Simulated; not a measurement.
```yaml
crystal:
  lattice:
    - [0.00000, 5.75331, 5.75331]
    - [5.75256, 0.00075, 5.75256]
    - [5.75331, 5.75331, 0.00000]
  atoms:
    - { symbol: Ga, position: [0.99831, 0.00507, 0.99831] }
    - { symbol: Zn, position: [0.97878, 0.99790, 0.51166] }
    - { symbol: Zn, position: [0.99322, 0.50371, 0.99322] }
    - { symbol: Zn, position: [0.99322, 0.50371, 0.50985] }
    - { symbol: Zn, position: [0.51166, 0.99790, 0.97878] }
    - { symbol: Zn, position: [0.51166, 0.99790, 0.51166] }
    - { symbol: Zn, position: [0.50985, 0.50371, 0.99322] }
    - { symbol: Zn, position: [0.50435, 0.48695, 0.50435] }
    - { symbol: Se, position: [0.12618, 0.12284, 0.12618] }
    - { symbol: Se, position: [0.12618, 0.12284, 0.62481] }
    - { symbol: Se, position: [0.12470, 0.62590, 0.12470] }
    - { symbol: Se, position: [0.12841, 0.62614, 0.62273] }
    - { symbol: Se, position: [0.62481, 0.12284, 0.12618] }
    - { symbol: As, position: [0.62323, 0.13032, 0.62323] }
    - { symbol: Se, position: [0.62273, 0.62614, 0.12841] }
    - { symbol: Se, position: [0.62273, 0.62614, 0.62273] }
```

The mixing enthalpy is taken against the end members in the zinc blende type, relaxed in the same cell and mesh.

Values marked by level come from PBE (plane waves to 420 eV, PAW); HSE06 (plane waves to 420 eV, PAW). Geometries and values that name no level are of the first. No spin–orbit coupling; PBE gaps are too small against experiment. Its k-point mesh 4×4×4, Fermi–Dirac width 0.01 eV. HSE06 ran on meshes of its own (3×3×3); its edges and gaps are taken over the mesh and over extra points off it, mostly where PBE has its edges.

Problem. Give the composition and order of this alloy cell, and its volume, bond lengths, mixing enthalpy and gap.

Solution. A 16-atom cell of (Ga,Zn)(As,Se) started in the zinc blende structure, site fractions Ga 0.125, Zn 0.875, As 0.125, Se 0.875, short-range order -0.14 among the nearest mixed sites (0 is random, a negative value favours unlike neighbours), space group R3m at the end, an ordered arrangement that its symmetry holds.
volume per atom: 23.80 Å³
Se–Zn bonds (within 1.22 times the sum of covalent radii): 2.515 Å on average, from 2.463 to 2.565 (24)
Ga–Se bonds (within 1.22 times the sum of covalent radii): 2.491 Å on average, from 2.482 to 2.518 (4)
As–Zn bonds (within 1.22 times the sum of covalent radii): 2.365 Å on average, from 2.364 to 2.369 (4)
mixing enthalpy per site of the first mixed sublattice: 111 meV
departure of the mean lattice parameter from Vegard's line: +0.3 %
PBE gap over the mesh and listed points off it: 0.08 eV
HSE06 gap (3×3×3 mesh): 0.94 eV
